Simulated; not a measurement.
The starting structures come from a database of crystals and need not be the phases stable at ambient conditions.

 Where the default PAW files enter, the runs use the earlier of the program's two default sets.

The decay constant κ of evanescent states in the gap governs leakage through a thin film.

Consider the following.

```yaml
crystal:
  lattice:
    - [4.50617, 0.00000, 0.00000]
    - [0.00000, 6.34882, 0.00000]
    - [0.00000, 0.00000, 4.50617]
  atoms:
    - { symbol: Al, position: [0.00000, 0.00000, 0.00000] }
    - { symbol: In, position: [0.50000, 0.50000, 0.50000] }
    - { symbol: Sb, position: [0.50000, 0.76663, 0.00000] }
    - { symbol: Sb, position: [0.00000, 0.23337, 0.50000] }
```

Space group of this cell: P-4m2. The cell is taken as given.

Transport runs along the normal of the first two printed cell vectors, the (100) plane of the conventional cell.

The gap is the functional's own, uncorrected, and κ follows it; spin-orbit coupling is left out. Mid-gap values are interpolated between the computed energies.

Task: Compute, with r2SCAN, the band gap and the smallest decay constant κ at mid-gap.

Result: Gap 0.94 eV on a 8×6×8 mesh; κ = 0.055 1/Å, at the zone centre.
